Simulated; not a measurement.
TiC (rock salt; ideal stoichiometry), cell Ti32C32, begun in the crystal structure [in the run: it stayed crystalline; mean temperature 2512 K (target 2550 K); density 4.52 g/cm³, volume +8 % from the start crystal's; mean pressure -0.8 GPa against a target of 0], 2550 K. 24 frames were taken from MD with PBE and computed both with PBE and with the machine-learned potential CHGNet 0.3.0 in ASE.

| Item | Result |
|---|---|
| plane-wave cutoff | 420 eV |
| k-points | one point, (1/4, 1/4, 1/4) |
| Fermi-Dirac width | 0.220 eV |
| spin | not polarised; no spin-orbit coupling |

Preparation at the same level, by Langevin dynamics: warm 0.04 ps from 5100 K down to 2550 K; settle 0.74 ps at 2550 K, volume free; hold 0.14 ps at 2550 K. The single k-point off the zone centre breaks the cell's symmetry and adds a spurious shear stress. The cell wasn't fully relaxed to the target pressure: the run's mean is -0.8 GPa. A crystal that survives a few picoseconds in a small periodic cell needn't be the stable phase at this temperature. On the run's last frame a denser k-mesh moved the forces by 0.090 eV/Å rms, the static pressure by -0.19 GPa and the free energy by -6 meV/atom, which is about how far such values are converged. Warnings of the run: stress scf threshold loose, symmetry auto disabled.

### Question
Estimate the errors of the potential against DFT for these frames.

### Answer

```
Property                                                Result
--------------------------------------  ----------------------
rms force component in DFT                           1.75 eV/Å
rms force difference, CHGNet less DFT               0.374 eV/Å
relative force difference                                 21 %
slope of CHGNet against DFT forces                        0.96
rms difference of relative energies               6.9 meV/atom
spread of DFT energies over the frames           23.8 meV/atom
static pressure, CHGNet less DFT                     -0.38 GPa
force difference by element             C 0.329, Ti 0.414 eV/Å
```
Forces are off by 21 % of their rms size. The potential was trained on another code's PBE and PBE+U relaxation paths of database crystals (MPtrj), so part of the difference is that of settings: a denser k-mesh moves the DFT forces of one frame by 0.090 eV/Å rms and its pressure by -0.19 GPa.
